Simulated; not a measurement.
```
CELL_PARAMETERS angstrom
      6.07980     0.00000     0.00000
      0.00000     6.07980     0.00000
      0.00000     0.00000    11.48017
ATOMIC_POSITIONS crystal
  Ag 0.00000 0.00000 0.00648
  Ag 0.50000 0.50000 0.49352
  Ag 0.00000 0.50000 0.25000
  Ag 0.50000 0.00000 0.75000
  Ga 0.00000 0.00000 0.49334
  Ga 0.50000 0.50000 0.00666
  Ga 0.50000 0.00000 0.25000
  In 0.00000 0.50000 0.75000
  Se 0.23287 0.23713 0.61529
  Se 0.72192 0.74909 0.12860
  Se 0.73713 0.26713 0.88471
  Se 0.24909 0.77808 0.37140
  Se 0.27808 0.25091 0.12860
  Se 0.76713 0.76287 0.61529
  Se 0.75091 0.22192 0.37140
  Se 0.26287 0.73287 0.88471
```

The mixing enthalpy is taken against the end members in the chalcopyrite type, relaxed in the same cell and mesh.

The numbers are results of PBE (plane waves to 420 eV, PAW), not measurements. Spin–orbit coupling is left out; PBE gaps are too small against experiment. Its k-point mesh 4×4×2, Fermi–Dirac width 0.01 eV.

Question: Give the composition and order of this alloy cell, and its volume, bond lengths, mixing enthalpy and gap.

Answer: A 16-atom cell of Ag(In,Ga)Se2 started in the chalcopyrite structure, site fractions In 0.250, Ga 0.750, short-range order -0.33 in the first shell of the mixed sites (0 is random, a negative value favours unlike neighbours), space group P-4 at the end, an ordered arrangement that its symmetry holds.
```
Item                                                                                                   Result
----------------------------------------------------------  -------------------------------------------------
volume per atom                                                                                      26.52 Å³
Ag–Se bonds                                                      2.669 Å on average, from 2.663 to 2.674 (16)
Ga–Se bonds                                                      2.464 Å on average, from 2.458 to 2.468 (12)
In–Se bonds                                                       2.636 Å on average, from 2.636 to 2.636 (4)
mixing enthalpy per site of the mixed sublattice                                                        7 meV
departure of the mean lattice parameter from Vegard's line  under 0.15 %, inside the noise of the relaxations
PBE gap over the mesh and listed points off it                                                        0.14 eV
```
